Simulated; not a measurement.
Terminations of the (100) surface of germanium (Ge plane on top), measured from the surface '2x1 monohydride'. Atoms come from or go to: As: rhombohedral As, B: alpha boron, Br: ½ Br2(g), Ge: germanium, H: ½ H2(g), I: ½ I2(g), In: tetragonal indium, O: ½ O2(g), Sb: rhombohedral Sb, Si: silicon. ΔE is the energy of forming the row's surface from that one (negative: more stable at these reservoirs); the vacuum level's shift is aligned on the shared bottom. No zero-point or thermal terms. These are constructed structures in small cells; real faces may alloy, dewet or reconstruct in larger ones, and not all known structures of the face are among them. Slabs of about 11 Å, Fermi-Dirac smearing of 0.025 eV. Bottom of the slabs: dihydride, held. Relaxed from the named starts with such symmetry as they have, on meshes of like density; energies extrapolated to zero smearing; spin only where a row says so; no spin-orbit coupling, no U. Brackets mark spin-polarised runs, whose order is one that fits the cell. Where a second, spin-polarised start was run, the lower counts. A dash marks a value that is undefined for that row (no clear gap, or no work function of a gapped slab) or was not read reliably on its mesh.

These are PBE (plane waves to 420 eV, PAW) values and carry that method's errors.

| surface | atoms added per 1x1 | ΔE per 1x1 (eV) | shift of the vacuum level (eV) | work function (eV) |
|---|---|---|---|---|
| 2x1 dimers with Br on every atom | +1 Br, -1 H | (withheld) | 1.18 | – |
| 2x1 monohydride | none | 0.00 | 0.00 | – |
| top plane replaced by B dimers, 2x1 | +1 B, -1 Ge, -1 H | 1.84 | 0.26 | – |
| 2x1 dimers with OH on every atom (like top atoms buckled by 0.3 Å) | +1 O | -2.46 | 0.44 | – |
| top plane replaced by Si dimers, 2x1 | -1 Ge, -1 H, +1 Si | 0.82 | 0.29 | – |
| top plane replaced by As dimers, 2x1 | +1 As, -1 Ge, -1 H | (withheld) | 0.53 | – |
| top plane replaced by Sb dimers, 2x1 | -1 Ge, -1 H, +1 Sb | -0.17 | 0.19 | – |
| top plane replaced by In dimers, 2x1 | -1 Ge, -1 H, +1 In | 0.67 | -0.75 | 3.70 |
| p(2x1) symmetric dimers | -1 H | 0.67 | 0.12 | 4.58 |
| relaxed from the ideal bulk-terminated 1x1 | -1 H | 1.08 | 0.54 | 5.05 |
| c(4x2) alternately buckled dimers | -1 H | (withheld) | -0.01 | – |
| 2x1 dimers with I on every atom | -1 H, +1 I | -0.74 | 0.74 | – |

Task: What belongs in the gaps?

Result: 
- 2x1 dimers with Br on every atom, ΔE per 1x1 (eV): -1.14
- top plane replaced by As dimers, 2x1, ΔE per 1x1 (eV): -0.15
- c(4x2) alternately buckled dimers, ΔE per 1x1 (eV): 0.46
